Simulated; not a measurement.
Faces of bulk 2H MoSe2 in 1x1 cells, as slabs relaxed from ideal cuts; for each face the lowest of the symmetric, stoichiometric cuts that were computed, all without spin polarisation, so any magnetism of the edge-like faces is left out. The slabs keep the symmetry of their cuts; real faces may buckle, or reconstruct in larger cells. No spin-orbit coupling, no Hubbard U.

Method: PBE with D3(BJ) dispersion (plane waves to 420 eV, PAW).

```csv
face,cell area (Å²),outermost plane spacing of the ideal cut (Å),γ unrelaxed (J/m²),γ relaxed (J/m²),"ionisation potential, top face (eV)"
(0001),9.30,1.67,0.30,0.30,–
(10-10),41.72,0.95,1.92,1.86,4.92
(10-11) (cut with Mo outermost; Se outermost once relaxed),42.74,0.56,1.91,?,4.67
(11-20),72.26,1.64,2.15,?,?
(11-21),72.86,0.21,2.13,1.97,4.61
```

### Question
Fill in the missing entries.

### Answer

- (10-11) (cut with Mo outermost; Se outermost once relaxed), γ relaxed (J/m²): 1.84
- (11-20), γ relaxed (J/m²): 1.98
- (11-20), ionisation potential, top face (eV): 4.68
